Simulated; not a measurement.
Defect migration in beta Si3N4: interstitial K, charge state +1. These are PBE, PAW (plane waves to 420 eV) values and carry that method's errors.

Settings: 84 host sites, the relaxed PBE lattice, the Γ point alone, smearing 0.01 eV, spin-restricted, no image-charge correction. Energies are static. The charge state is imposed; whether it is stable for some Fermi level was not computed. Sites that were not tried may lie lower.

Barriers: single points on a 2×2×2 k-point mesh shifted by half a step along c at the bands' geometries.

Relaxed starting cell (atoms counted from 1):

```yaml
crystal:
  lattice:
    - [15.32742, 0.00000, 0.00000]
    - [-3.83185, 6.63697, 0.00000]
    - [0.00000, 0.00000, 8.77980]
  atoms:
    - { symbol: Si, position: [0.20720, 0.17702, 0.25021] }
    - { symbol: Si, position: [0.20308, 0.17519, 0.58280] }
    - { symbol: Si, position: [0.20716, 0.17695, 0.91544] }
    - { symbol: Si, position: [0.70070, 0.17317, 0.24992] }
    - { symbol: Si, position: [0.70321, 0.17638, 0.58282] }
    - { symbol: Si, position: [0.70071, 0.17319, 0.91571] }
    - { symbol: Si, position: [0.11980, 0.41547, 0.08282] }
    - { symbol: Si, position: [0.11493, 0.40388, 0.41591] }
    - { symbol: Si, position: [0.11493, 0.40386, 0.74972] }
    - { symbol: Si, position: [0.61360, 0.40155, 0.08281] }
    - { symbol: Si, position: [0.61535, 0.40584, 0.41663] }
    - { symbol: Si, position: [0.61535, 0.40585, 0.74900] }
    - { symbol: Si, position: [0.41355, 0.23090, 0.25037] }
    - { symbol: Si, position: [0.41219, 0.22999, 0.58282] }
    - { symbol: Si, position: [0.41354, 0.23089, 0.91526] }
    - { symbol: Si, position: [0.91139, 0.23399, 0.24982] }
    - { symbol: Si, position: [0.91221, 0.23033, 0.58282] }
    - { symbol: Si, position: [0.91142, 0.23399, 0.91581] }
    - { symbol: Si, position: [0.30220, 0.82976, 0.08281] }
    - { symbol: Si, position: [0.29726, 0.82345, 0.41640] }
    - { symbol: Si, position: [0.29725, 0.82342, 0.74920] }
    - { symbol: Si, position: [0.78959, 0.81687, 0.08282] }
    - { symbol: Si, position: [0.79765, 0.82445, 0.41614] }
    - { symbol: Si, position: [0.79768, 0.82450, 0.74954] }
    - { symbol: Si, position: [0.09122, 0.76363, 0.08283] }
    - { symbol: Si, position: [0.08790, 0.76924, 0.41580] }
    - { symbol: Si, position: [0.08791, 0.76925, 0.74981] }
    - { symbol: Si, position: [0.58570, 0.76926, 0.08281] }
    - { symbol: Si, position: [0.58815, 0.76942, 0.41675] }
    - { symbol: Si, position: [0.58817, 0.76944, 0.74887] }
    - { symbol: Si, position: [0.38596, 0.59608, 0.25035] }
    - { symbol: Si, position: [0.38502, 0.59364, 0.58281] }
    - { symbol: Si, position: [0.38597, 0.59607, 0.91527] }
    - { symbol: Si, position: [0.88206, 0.58832, 0.24997] }
    - { symbol: Si, position: [0.88553, 0.59486, 0.58282] }
    - { symbol: Si, position: [0.88212, 0.58839, 0.91565] }
    - { symbol: N, position: [0.33561, 0.33617, 0.25003] }
    - { symbol: N, position: [0.33314, 0.33293, 0.58281] }
    - { symbol: N, position: [0.33558, 0.33614, 0.91569] }
    - { symbol: N, position: [0.83134, 0.33079, 0.24997] }
    - { symbol: N, position: [0.83389, 0.33445, 0.58281] }
    - { symbol: N, position: [0.83135, 0.33081, 0.91571] }
    - { symbol: N, position: [0.17174, 0.67029, 0.08283] }
    - { symbol: N, position: [0.16628, 0.66451, 0.41411] }
    - { symbol: N, position: [0.16627, 0.66449, 0.75151] }
    - { symbol: N, position: [0.66233, 0.66155, 0.08285] }
    - { symbol: N, position: [0.66754, 0.66705, 0.41532] }
    - { symbol: N, position: [0.66756, 0.66708, 0.75033] }
    - { symbol: N, position: [0.14762, 0.32359, 0.24770] }
    - { symbol: N, position: [0.14763, 0.32629, 0.58281] }
    - { symbol: N, position: [0.14759, 0.32354, 0.91795] }
    - { symbol: N, position: [0.64805, 0.32790, 0.24970] }
    - { symbol: N, position: [0.64996, 0.33073, 0.58282] }
    - { symbol: N, position: [0.64803, 0.32789, 0.91591] }
    - { symbol: N, position: [0.48344, 0.29537, 0.08282] }
    - { symbol: N, position: [0.48457, 0.29894, 0.41698] }
    - { symbol: N, position: [0.48456, 0.29895, 0.74865] }
    - { symbol: N, position: [0.98599, 0.31337, 0.08283] }
    - { symbol: N, position: [0.98370, 0.29775, 0.41520] }
    - { symbol: N, position: [0.98370, 0.29773, 0.75042] }
    - { symbol: N, position: [0.33611, 0.96868, 0.25054] }
    - { symbol: N, position: [0.33398, 0.96691, 0.58281] }
    - { symbol: N, position: [0.33614, 0.96868, 0.91506] }
    - { symbol: N, position: [0.83649, 0.96788, 0.24679] }
    - { symbol: N, position: [0.83561, 0.96798, 0.58281] }
    - { symbol: N, position: [0.83656, 0.96788, 0.91887] }
    - { symbol: N, position: [0.35245, 0.67105, 0.08281] }
    - { symbol: N, position: [0.35043, 0.66905, 0.41642] }
    - { symbol: N, position: [0.35043, 0.66903, 0.74920] }
    - { symbol: N, position: [0.84386, 0.65913, 0.08281] }
    - { symbol: N, position: [0.85228, 0.67203, 0.41575] }
    - { symbol: N, position: [0.85227, 0.67200, 0.74986] }
    - { symbol: N, position: [0.17136, 0.03039, 0.08283] }
    - { symbol: N, position: [0.16585, 0.03181, 0.41552] }
    - { symbol: N, position: [0.16583, 0.03180, 0.75009] }
    - { symbol: N, position: [0.66505, 0.03090, 0.08280] }
    - { symbol: N, position: [0.66575, 0.03186, 0.41673] }
    - { symbol: N, position: [0.66578, 0.03188, 0.74892] }
    - { symbol: N, position: [0.01561, 0.70379, 0.24721] }
    - { symbol: N, position: [0.01661, 0.70250, 0.58281] }
    - { symbol: N, position: [0.01562, 0.70381, 0.91842] }
    - { symbol: N, position: [0.51633, 0.70362, 0.25049] }
    - { symbol: N, position: [0.51613, 0.70080, 0.58282] }
    - { symbol: N, position: [0.51634, 0.70366, 0.91513] }
    - { symbol: K, position: [0.99984, 0.99859, 0.08319] }
```
Cell charge +1.

End state 1 differs by these moves (Å; atoms that move under 0.08 Å are left out):

```tsv
atom	element	Δx	Δy	Δz
49	N	0.07	0.11	0.02
58	N	0.05	-0.12	0.02
64	N	-0.12	0.01	0.02
70	N	0.07	0.11	0.02
73	N	-0.12	0.01	0.02
79	N	0.05	-0.12	0.02
85	K	0.00	0.02	1.46
```

Give the forward and backward barriers to end state 1 at the level PBE, PAW.

forward 0.097 eV, backward 0.097 eV; at the saddle point atom 85 has neighbours 4 N at 2.57, 2 N at 2.58, 3 N at 3.22, 3 N at 3.23; 4 Si at 2.87, 2 Si at 2.89 Å. The program found a first-order saddle point.
